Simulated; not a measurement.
End structure of F on the 1x1 (111) surface of ceria (cut with top plane O), one in a 2x2 cell, started at the site 'top Ce':

Host crystal: ceria, with a band gap (PBE, scalar-relativistic without spin-orbit coupling).

```yaml
crystal:
  lattice:
    - [7.72796, 0.00000, 0.00000]
    - [-3.86398, 6.69261, 0.00000]
    - [0.00000, 0.00000, 27.00000]
  atoms:
    - { symbol: O, position: [0.00000, 0.00000, 0.35567] }
    - { symbol: O, position: [0.00000, 0.50000, 0.35567] }
    - { symbol: O, position: [0.50000, 0.00000, 0.35567] }
    - { symbol: O, position: [0.50000, 0.50000, 0.35567] }
    - { symbol: Ce, position: [0.16667, 0.33333, 0.38406] }
    - { symbol: Ce, position: [0.16667, 0.83333, 0.38406] }
    - { symbol: Ce, position: [0.66667, 0.33333, 0.38406] }
    - { symbol: Ce, position: [0.66667, 0.83333, 0.38406] }
    - { symbol: O, position: [0.33333, 0.16667, 0.41342] }
    - { symbol: O, position: [0.33333, 0.66667, 0.41342] }
    - { symbol: O, position: [0.83333, 0.16667, 0.41342] }
    - { symbol: O, position: [0.83333, 0.66667, 0.41342] }
    - { symbol: O, position: [0.16667, 0.33333, 0.47031] }
    - { symbol: O, position: [0.16667, 0.83333, 0.47031] }
    - { symbol: O, position: [0.66667, 0.33333, 0.47031] }
    - { symbol: O, position: [0.66667, 0.83333, 0.47031] }
    - { symbol: Ce, position: [0.33143, 0.16572, 0.50063] }
    - { symbol: Ce, position: [0.33333, 0.66667, 0.49959] }
    - { symbol: Ce, position: [0.83429, 0.16572, 0.50063] }
    - { symbol: Ce, position: [0.83429, 0.66857, 0.50063] }
    - { symbol: O, position: [0.00000, 0.00000, 0.52827] }
    - { symbol: O, position: [0.99645, 0.49823, 0.52962] }
    - { symbol: O, position: [0.50177, 0.00355, 0.52962] }
    - { symbol: O, position: [0.50177, 0.49823, 0.52962] }
    - { symbol: O, position: [0.32932, 0.16466, 0.58804] }
    - { symbol: O, position: [0.33333, 0.66667, 0.58281] }
    - { symbol: O, position: [0.83534, 0.16466, 0.58804] }
    - { symbol: O, position: [0.83534, 0.67068, 0.58804] }
    - { symbol: Ce, position: [0.00000, 0.00000, 0.62365] }
    - { symbol: Ce, position: [0.99998, 0.49999, 0.61586] }
    - { symbol: Ce, position: [0.50001, 0.00002, 0.61586] }
    - { symbol: Ce, position: [0.50001, 0.49999, 0.61586] }
    - { symbol: O, position: [0.17765, 0.35529, 0.64254] }
    - { symbol: O, position: [0.17765, 0.82235, 0.64254] }
    - { symbol: O, position: [0.66667, 0.33333, 0.64337] }
    - { symbol: O, position: [0.64471, 0.82235, 0.64254] }
    - { symbol: F, position: [0.00000, 0.00000, 0.70019] }
```

Slab: 37 atoms, 7.8 Å thick at the start under the adsorbate (thin: gaps and levels are the slab's own); k 3x3x1, smearing 0.01 eV, dipole-corrected; single point; on the structure that PBE left under its start's symmetry; spin-polarised, ending with about 1.0 μB a cell, a value that depends on the mesh; orders that need a larger cell were not tried, no spin-orbit, no U, no dispersion correction. The slab shows no gap over 0.04 eV on its mesh. The program's check for a lower electronic state was not made. It is one chosen start, not shown to be the lowest state of the adsorbate.

A negative adsorption energy means that the adsorbate is more stable on the surface than in its reference.

Q: Estimate the adsorption energy against ½ F2(g) at the same level that r2SCAN, at the PBE geometry and the start's symmetry returns for this input.

A: -0.88 eV

Q: Give the change of the step from the bottom to the top vacuum level, against the clean slab at the level r2SCAN, at the PBE geometry and the start's symmetry.

A: 1.26 eV
